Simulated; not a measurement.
Consider Br vacancy in CaBr2 (P4_2/mnm), charge state +1. Computed with PBE, PAW (plane waves to 420 eV).

The input:

Input:
```yaml
crystal:
  lattice:
    - [13.7243622, 0.0, 0.0]
    - [0.0, 13.7243622, 0.0]
    - [0.0, 0.0, 8.80261254]
  atoms:
    - { symbol: Ca, position: [-0.0002478, -0.0000195, 0.0008459] }
    - { symbol: Ca, position: [-0.0003443, 0.0004516, 0.5012545] }
    - { symbol: Ca, position: [-0.001468, 0.5014391, -0.0009428] }
    - { symbol: Ca, position: [-0.0014503, 0.5013719, 0.5028116] }
    - { symbol: Ca, position: [0.5043975, -0.0039072, -0.0092166] }
    - { symbol: Ca, position: [0.5041829, -0.0038032, 0.5098679] }
    - { symbol: Ca, position: [0.5006703, 0.5013205, 0.0002825] }
    - { symbol: Ca, position: [0.5011249, 0.501029, 0.500772] }
    - { symbol: Ca, position: [0.243589, 0.2578666, 0.2505807] }
    - { symbol: Ca, position: [0.2507825, 0.250021, 0.7502302] }
    - { symbol: Ca, position: [0.2490313, 0.7504307, 0.2504133] }
    - { symbol: Ca, position: [0.2486128, 0.7487681, 0.7502914] }
    - { symbol: Ca, position: [0.7495789, 0.2514938, 0.2507671] }
    - { symbol: Ca, position: [0.75109, 0.2516385, 0.7508715] }
    - { symbol: Ca, position: [0.7506864, 0.7501125, 0.2515648] }
    - { symbol: Ca, position: [0.7546616, 0.7466108, 0.7513573] }
    - { symbol: Br, position: [0.4033234, 0.0966461, 0.750812] }
    - { symbol: Br, position: [0.3974437, 0.5979184, 0.25057] }
    - { symbol: Br, position: [0.3994007, 0.5998359, 0.7500371] }
    - { symbol: Br, position: [0.9022259, 0.1033836, 0.2507474] }
    - { symbol: Br, position: [0.9003216, 0.1011641, 0.7513524] }
    - { symbol: Br, position: [0.9002102, 0.6005013, 0.2513942] }
    - { symbol: Br, position: [0.902736, 0.6003834, 0.750961] }
    - { symbol: Br, position: [0.0980936, 0.4011936, 0.250667] }
    - { symbol: Br, position: [0.1018767, 0.3983311, 0.7503152] }
    - { symbol: Br, position: [0.1013521, 0.9022842, 0.25118] }
    - { symbol: Br, position: [0.102379, 0.9023317, 0.750783] }
    - { symbol: Br, position: [0.5973343, 0.3983572, 0.2503411] }
    - { symbol: Br, position: [0.598939, 0.3990113, 0.7510866] }
    - { symbol: Br, position: [0.592261, 0.907249, 0.2503588] }
    - { symbol: Br, position: [0.602146, 0.897647, 0.750414] }
    - { symbol: Br, position: [0.1595058, 0.1479928, 0.0077296] }
    - { symbol: Br, position: [0.1598999, 0.1477494, 0.4932882] }
    - { symbol: Br, position: [0.1501255, 0.650668, 0.0007886] }
    - { symbol: Br, position: [0.1512343, 0.6499081, 0.4997397] }
    - { symbol: Br, position: [0.6435457, 0.1476556, 0.0017365] }
    - { symbol: Br, position: [0.6432453, 0.1479686, 0.4996128] }
    - { symbol: Br, position: [0.6476746, 0.6553275, 0.0023319] }
    - { symbol: Br, position: [0.64868, 0.6544393, 0.5005059] }
    - { symbol: Br, position: [0.3526398, 0.3417914, 0.0066793] }
    - { symbol: Br, position: [0.3529456, 0.3417866, 0.4937002] }
    - { symbol: Br, position: [0.3526019, 0.8570544, 0.0017721] }
    - { symbol: Br, position: [0.3523978, 0.8573196, 0.4995958] }
    - { symbol: Br, position: [0.8499105, 0.3493919, 0.0011016] }
    - { symbol: Br, position: [0.8492585, 0.3493637, 0.5004986] }
    - { symbol: Br, position: [0.8454443, 0.8531309, 0.0026793] }
    - { symbol: Br, position: [0.8444106, 0.8546566, 0.5001969] }
  symmetry: { detect: false }
basis:
  ecutwfc: 420
  ecutrho_ratio: 4
  xc_grid: 2
kpoints:
  mp_grid: { grid: [1, 1, 1] }
hamiltonian:
  xc: pbe
  dispersion: none
  pseudopotentials: { kind: paw }
total_charge: 1
scf:
  occupations: { method: fermi_dirac, width: 0.01 }
  n_extra_bands: 17
  lower_state_search: "off"
relax:
  f_tol: 0.025
  max_steps: 70
  adjacent_minimum: "off"
  escape_saddle: false
output:
  forces: true
```

Output (shortened: later set-up and iteration lines, positions, band rows cut):

```
Relaxation: its limit of steps is 70 (relax.max_steps)
WARN dft: RAYON_NUM_THREADS=4 ignored (pool sized by the plan → 4); use --threads N
Pseudopotentials: kind: paw
Pseudopotential: Ca, paw, valence charge 10
Pseudopotential: Br, paw, valence charge 7
Functional definition: PBE
Crystal: 47 atoms, lattice volume = 1658.044 Å³
Basis set: ecut = 420 eV, 32413 PW (Γ), exchange–correlation on 192×192×120 points (8 copies of the dense FFT grid, shifted against one another)
Bands: 205, of which v1, the nominal top of the filled ones, is band 188 counted from 1 (187 counted from 0)
Symmetry: 1 space group operations
k-points: 1
Initial density: superposition of atomic densities (neutral atoms scaled as one to the charged cell's electrons …
Initial wavefunctions: pseudopotential atomic-orbital guess
Eigensolver: davidson (1 slots, one band per worker (no LLC map))
Functional: x = pbe(κ = 0.804, μ = 0.2195149727645171), c = pbe(β = 0.06672455060314922)
SCF iter   1: F=—  HF=-115447.135288 eV  |F-HF|=—  |Δ(HF+E_count)|=         —  Δρ=2.43e-3  dr2=1.39e-1  ethr=1.77e-3  ⟨swp⟩=14.0  Hψ=1309  notcnv=0  defer=1
all-band conjugate gradients solve this SCF's bands
preconditioner: auto → Resta (q_TF=auto, 2.131 Å⁻¹)
SCF iter   2: F=—  HF=-115447.104832 eV  |F-HF|=—  |Δ(HF+E_count)|=   3.05e-2  Δρ=1.01e-3  dr2=3.70e-2  ethr=3.71e-5  ⟨swp⟩=5.0  Hψ=632  notcnv=0  defer=10
SCF iter   3: F=—  HF=-115447.098029 eV  |F-HF|=—  |Δ(HF+E_count)|=   6.80e-3  Δρ=3.09e-4  dr2=3.64e-3  ethr=9.85e-6  ⟨swp⟩=5.0  Hψ=400  notcnv=0  defer=10
SCF iter   4: F=—  HF=-115447.099442 eV  |F-HF|=—  |Δ(HF+E_count)|=   1.41e-3  Δρ=1.04e-4  dr2=4.97e-4  ethr=9.68e-7  ⟨swp⟩=3.0  Hψ=334  notcnv=0  defer=10
SCF iter   5: F=—  HF=-115447.100057 eV  |F-HF|=—  |Δ(HF+E_count)|=   6.15e-4  Δρ=3.59e-5  dr2=7.29e-5  ethr=1.32e-7  ⟨swp⟩=3.0  Hψ=373  notcnv=0  defer=10
SCF iter   6: F=—  HF=-115447.100200 eV  |F-HF|=—  |Δ(HF+E_count)|=   1.43e-4  Δρ=9.47e-6  dr2=3.12e-6  ethr=4.16e-9  ⟨swp⟩=5.0  Hψ=697  notcnv=0
SCF iter   7: F=-115447.100205 eV  HF=-115447.100205 eV  |F-HF|=2.17e-7  |Δ(HF+E_count)|=   4.98e-6  Δρ=3.27e-6  dr2=3.58e-7  ethr=8.30e-10  ⟨swp⟩=1.0  Hψ=581  notcnv=0
SCF 1 converged in 7 iterations: F = -115447.100205 eV  dr2 = 3.58e-7
relax step   1: F+E_penalty+E_count = -115447.10020487 eV  Δ(F+E_penalty+E_count) = +0.000e0 eV  max|allowed force component| = 3.668e-1 eV/Å  Δτ_max = 0.0000 Å  (7 SCF iters, dr2 threshold 1.56e-5 eV, accepted)
density extrapolation: transplant  |δρ|_rms = 2.351e-2 e/Å³  SAD shift = 6.801e-2 e/Å³
SCF 2 converged in 6 iterations: F = -115447.278125 eV  dr2 = 2.39e-6
relax step   2: F+E_penalty+E_count = -115447.27812455 eV  Δ(F+E_penalty+E_count) = -1.779e-1 eV  max|allowed force component| = 2.036e-1 eV/Å  Δτ_max = 0.1903 Å  (6 SCF iters, dr2 threshold 8.41e-6 eV, accepted)
density extrapolation: transplant  |δρ|_rms = 2.355e-2 e/Å³  SAD shift = 2.021e-2 e/Å³
SCF 3 converged in 5 iterations: F = -115447.302770 eV  dr2 = 1.49e-6
relax step   3: F+E_penalty+E_count = -115447.30277002 eV  Δ(F+E_penalty+E_count) = -2.465e-2 eV  max|allowed force component| = 1.416e-1 eV/Å  Δτ_max = 0.0576 Å  (5 SCF iters, dr2 threshold 2.59e-6 eV, accepted)
density extrapolation: transplant  |δρ|_rms = 2.356e-2 e/Å³  SAD shift = 1.600e-2 e/Å³
SCF 4 converged in 5 iterations: F = -115447.309554 eV  dr2 = 5.90e-7
relax step   4: F+E_penalty+E_count = -115447.30955365 eV  Δ(F+E_penalty+E_count) = -6.784e-3 eV  max|allowed force component| = 2.207e-2 eV/Å  Δτ_max = 0.0373 Å  (5 SCF iters, dr2 threshold 6.18e-6 eV, accepted)
SCF 5 converged in 3 iterations: F = -115447.309554 eV  dr2 = 2.51e-8
relax step   5: F+E_penalty+E_count = -115447.30955377 eV  Δ(F+E_penalty+E_count) = -1.272e-7 eV  max|allowed force component| = 2.188e-2 eV/Å  Δτ_max = 0.0000 Å  (3 SCF iters, accepted)
SCF converged after 3 iterations
Stability not checked (too_few_readings)
Free energy (F): -115447.309554 eV
Harris-Foulkes:  -115447.309554 eV  (|F-HF|=1.08e-8)
Internal energy: -115447.309554 eV  (E = F + TS)
E sigma→0 (E₀):  -115447.309554 eV
Fermi energy:    3.722754 eV
--- Per-component energies (eV) ---
  E_band       = -3621.438201
  E_kinetic    = 8576.848018
  E_local      = -23088.716947  (includes V_loc(G=0)·N_el)
  E_nonlocal   = 3190.426638
  E_hartree    = 7523.287993
  E_xc         = -10403.879679
  E_vxc        = -5958.464795  (∫ρ·V_xc dr)
  E_paw        = -83375.458011  (= ΣΔE_a)
  E_vpaw       = -1388.103831  (= ΣTr[D̂ρ^β])
  E_aug_tail   = -0.000099  (compensation charges beyond the density's cutoff)
  E_ewald      = -17869.817467
  E_smearing   = -0.000000  (= −TS)
  E_closure    = 0.000000  (closes the sum)
  E_deformation_potential = 9.339284  (in the stress; not in F)
  Σ components = -115447.309554   (vs F -115447.309554, Δ=0.00e0)
  [band-id]    e_kinetic+e_local+e_nonlocal+2·e_hartree+e_vxc+e_vpaw+e_augmentation_tail = -3621.435030   (vs E_band -3621.438201, Δ=3.17e-3)
--- Forces (eV/Å), atoms counted from 1 ---
  atom   1  Ca     0.00445345     0.00394647    -0.00012922
  atom   2  Ca     0.00480141     0.00376912     0.00008407
  atom   3  Ca     0.00616252    -0.00576735     0.00674573
  atom   4  Ca     0.00606532    -0.00561146    -0.00657483
  atom   5  Ca    -0.00416655     0.00446721    -0.02187611
  atom   6  Ca    -0.00430620     0.00402990     0.02175131
  atom   7  Ca    -0.00448070    -0.00431023    -0.00018110
  atom   8  Ca    -0.00461604    -0.00388899     0.00019335
  atom   9  Ca    -0.01195939     0.01103619     0.00028733
  atom  10  Ca     0.00129248    -0.00067235    -0.00008311
  atom  11  Ca    -0.01134921    -0.00872273     0.00017857
  atom  12  Ca    -0.00241504    -0.00374717    -0.00015858
  atom  13  Ca     0.00865425     0.01135965     0.00002981
  atom  14  Ca     0.00338287     0.00294138    -0.00003383
  atom  15  Ca     0.00884716    -0.00866206     0.00001262
  atom  16  Ca    -0.00406740     0.00377659     0.00000431
  atom  17  Br     0.01759532    -0.01714645    -0.00001155
  atom  18  Br    -0.00071804     0.00376121    -0.00004354
  atom  19  Br     0.00050540     0.00164352     0.00007171
  atom  20  Br    -0.00365428     0.00120913    -0.00005737
  atom  21  Br    -0.00177982    -0.00034437     0.00002027
  atom  22  Br     0.00134314    -0.00084093     0.00013947
  atom  23  Br     0.00595491    -0.00612562    -0.00024599
  atom  24  Br     0.00179248    -0.00192861     0.00006878
  atom  25  Br     0.00130357    -0.00161049    -0.00001935
  atom  26  Br    -0.00072350    -0.00249085    -0.00001258
  atom  27  Br     0.00047441    -0.00027559    -0.00003820
  atom  28  Br     0.00237334     0.00018447     0.00005196
  atom  29  Br     0.00012661    -0.00100943    -0.00001660
  atom  30  Br    -0.00456246     0.00449179    -0.00013111
  atom  31  Br    -0.00694504     0.00637255     0.00011189
  atom  32  Br     0.00123229    -0.00444013    -0.00133170
  atom  33  Br     0.00130330    -0.00432545     0.00127759
  atom  34  Br     0.00178654     0.00327470    -0.00059305
  atom  35  Br     0.00184285     0.00338440     0.00065976
  atom  36  Br    -0.00753201    -0.00392341     0.00035216
  atom  37  Br    -0.00726535    -0.00366736    -0.00041325
  atom  38  Br    -0.00051442     0.00405005    -0.00201635
  atom  39  Br    -0.00058627     0.00407763     0.00206916
  atom  40  Br     0.00424179    -0.00132402    -0.00122659
  atom  41  Br     0.00417151    -0.00123258     0.00126898
  atom  42  Br     0.00402987     0.00829704     0.00071110
  atom  43  Br     0.00351928     0.00800137    -0.00075653
  atom  44  Br    -0.00344647    -0.00181195    -0.00027804
  atom  45  Br    -0.00357631    -0.00172734     0.00026771
  atom  46  Br    -0.00434639     0.00082519    -0.00210801
  atom  47  Br    -0.00416852     0.00062109     0.00197219
  max |Σ_I F_I| component: 8.63e-5 eV/Å
--- Band table ---
  band table: none
--- Relaxed structure (5 steps of the walk, 5 accepted, 0 SCFs on fresh bases) ---
  F+E_penalty+E_count = -115447.30955377 eV   max|allowed force component| = 2.188e-2 eV/Å
```
